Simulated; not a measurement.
Defect migration in TiO2 (Pbcn): O vacancy, charge state +2. These are PBE, PAW (plane waves to 420 eV) values and carry that method's errors.

Cell of 96 host sites held at the relaxed PBE lattice; the Γ point alone; Fermi-Dirac width 0.01 eV, spin-restricted; finite-size errors left in. Energies are static. The charge state is imposed; whether it is stable for some Fermi level was not computed. Forms of the defect that were not tried may lie lower.

Image 1 of the converged band (a nearby O atom hops onto the vacant site), 0.32 eV above the start, with the true forces in eV/Å:

```xyz
95
Lattice="9.158 0.000 0.000 0.000 11.148 0.000 0.000 0.000 9.846" Properties=species:S:1:pos:R:3:forces:R:3 pbc="T T T"
Ti     2.285     3.772     3.610    0.0139   -0.0411    0.0611
Ti     2.085     3.764     8.336    0.0210   -0.0186    0.0216
Ti     2.308     9.389     3.677   -0.0006   -0.0147   -0.0016
Ti     2.302     9.358     8.634    0.0454    0.0320   -0.0331
Ti     6.867     3.792     3.695   -0.0293   -0.0043   -0.0349
Ti     6.825     3.780     8.601    0.0551   -0.0041   -0.0241
Ti     6.928     9.302     3.691   -0.1377    0.1428    0.0668
Ti     6.880     9.381     8.578   -0.0440    0.0180   -0.0448
Ti     2.200     1.686     1.282   -0.0056   -0.0502    0.1452
Ti     2.328     1.761     6.036   -0.0305   -0.0260    0.0208
Ti     2.297     7.360     1.223   -0.0047    0.0067   -0.0163
Ti     2.243     7.402     6.186   -0.0170    0.0072   -0.0017
Ti     6.902     1.811     1.179   -0.0032   -0.0101   -0.0169
Ti     6.847     1.783     6.186   -0.0110    0.0069    0.0028
Ti     6.923     7.468     1.164    0.0872    0.0805   -0.0180
Ti     6.826     7.367     6.210    0.0287   -0.0024   -0.0257
Ti    -0.033     4.588     1.203    0.0342   -0.0117   -0.0007
Ti    -0.138     4.694     6.059    0.0192   -0.0209   -0.0665
Ti     0.018    10.147     1.232   -0.0025   -0.0092   -0.0062
Ti     0.021    10.156     6.147   -0.0168   -0.0209    0.0106
Ti     4.790     4.848     1.439    0.1216    0.2086   -0.0820
Ti     4.556     4.547     6.140   -0.0052    0.0110    0.0328
Ti     4.602    10.149     1.202    0.0132   -0.0241    0.0159
Ti     4.576    10.148     6.149    0.0355    0.0434   -0.1185
Ti    -0.060     0.988     3.724   -0.0397   -0.0103    0.0197
Ti     0.038     1.014     8.583    0.0291    0.0166    0.0374
Ti     0.046     6.570     3.667   -0.0548    0.0376   -0.0342
Ti     0.007     6.563     8.622    0.0076    0.0072   -0.0118
Ti     4.707     0.918     3.655   -0.2638    0.3327   -0.1666
Ti     4.528     1.007     8.602    0.0135    0.0027   -0.0247
Ti     4.512     6.634     3.811    0.0127   -0.0110    0.0377
Ti     4.529     6.514     8.622    0.0211    0.0250   -0.0341
O      3.327     3.430     5.253   -0.0101   -0.0008    0.0434
O      3.338     9.003     0.396    0.0020    0.0120    0.0009
O      3.353     9.028     5.302   -0.0177   -0.0055   -0.0064
O      7.890     3.451     0.373    0.0354    0.0128    0.0128
O      7.908     3.443     5.310   -0.0294   -0.0043   -0.0165
O      7.904     9.014     0.387    0.0105    0.0086   -0.0176
O      7.930     9.035     5.330   -0.0217   -0.0038    0.0019
O      1.300     2.100     4.430   -0.0931    0.0064    0.0675
O      1.331     2.200     9.420    0.0096   -0.0266    0.0384
O      1.243     7.699     4.525   -0.0016   -0.0096    0.0076
O      1.235     7.700     9.459   -0.0046   -0.0221   -0.0069
O      5.834     2.106     4.510   -0.0321    0.0005   -0.0265
O      5.784     2.121     9.449   -0.0120    0.0036   -0.0051
O      5.827     7.713     4.561   -0.0272    0.0085   -0.0114
O      5.782     7.643     9.465    0.0312    0.0253    0.0012
O      3.513     4.989     2.881    0.0468   -0.1205   -0.1089
O      3.502     4.875     7.770    0.0040   -0.0030    0.0094
O      3.524    10.533     2.824   -0.0160   -0.0705   -0.0149
O      3.532    10.479     7.760    0.0018    0.0102   -0.0119
O      8.102     4.905     2.836    0.0417   -0.0507   -0.0276
O      8.064     4.911     7.763    0.0062    0.0013   -0.0069
O      8.115    10.477     2.857   -0.0165    0.0086   -0.0030
O      8.132    10.507     7.793   -0.0092   -0.0028    0.0042
O      1.035     0.588     2.094   -0.0184   -0.0137   -0.0116
O      1.065     0.690     6.971   -0.0132   -0.0127    0.0130
O      1.037     6.246     2.042    0.0128   -0.0271   -0.0022
O      1.036     6.244     6.991    0.0023   -0.0028   -0.0118
O      5.643     0.663     2.032    0.0039   -0.0190   -0.0141
O      5.622     0.647     6.971   -0.0004    0.0220    0.0018
O      5.660     6.265     2.119    0.0833    0.0863    0.0286
O      5.614     6.204     7.020    0.0020    0.0257   -0.0353
O      1.023     4.914     4.473    0.0211   -0.0460    0.0043
O      1.024     4.897     9.404    0.0087   -0.0007    0.0097
O      1.058    10.480     4.541   -0.0143   -0.0047   -0.0038
O      1.064    10.506     9.458   -0.0071    0.0057    0.0046
O      5.614     4.916     4.541   -0.0132   -0.0042   -0.0225
O      5.525     4.815     9.496    0.0656    0.0515   -0.0494
O      5.643    10.497     4.495   -0.0843    0.0579   -0.0558
O      5.630    10.472     9.434   -0.0148    0.0076    0.0047
O      3.518     0.683     0.341   -0.0083    0.0544    0.0458
O      3.556     0.647     5.275   -0.0265    0.0169   -0.0083
O      3.489     6.140     0.424    0.0471    0.0189   -0.0063
O      3.522     6.246     5.359   -0.0235   -0.0085   -0.0140
O      8.145     0.688     0.387   -0.0069    0.0090   -0.0027
O      8.121     0.672     5.330   -0.0297   -0.0157    0.0057
O      8.092     6.238     0.388    0.0453   -0.0233    0.0127
O      8.097     6.252     5.310   -0.0037   -0.0062   -0.0134
O      1.241     3.444     1.964    0.2627   -0.0260   -0.0829
O      1.166     3.463     6.858   -0.0214   -0.0133    0.0090
O      1.239     9.025     2.065    0.0018   -0.0216   -0.0008
O      1.257     9.023     6.994   -0.0065   -0.0099   -0.0063
O      5.853     3.467     2.076   -0.0707    0.0145   -0.0365
O      5.806     3.421     6.971    0.0064    0.0000   -0.0042
O      5.818     9.031     2.059    0.0018    0.0119   -0.0162
O      5.826     9.007     6.985   -0.0059    0.0250   -0.0168
O      3.389     2.293     2.579    0.0217   -0.6061    0.6544
O      3.314     2.174     7.759   -0.0065   -0.0079    0.0111
O      3.341     7.728     2.859   -0.0063   -0.0440    0.0105
O      3.326     7.679     7.800   -0.0028    0.0120   -0.0119
O      7.925     2.114     2.847   -0.0001    0.0137   -0.0118
O      7.914     2.124     7.792   -0.0034   -0.0045   -0.0026
O      7.911     7.701     2.854    0.0125    0.0103    0.0024
O      7.905     7.702     7.793   -0.0022   -0.0021   -0.0113
```
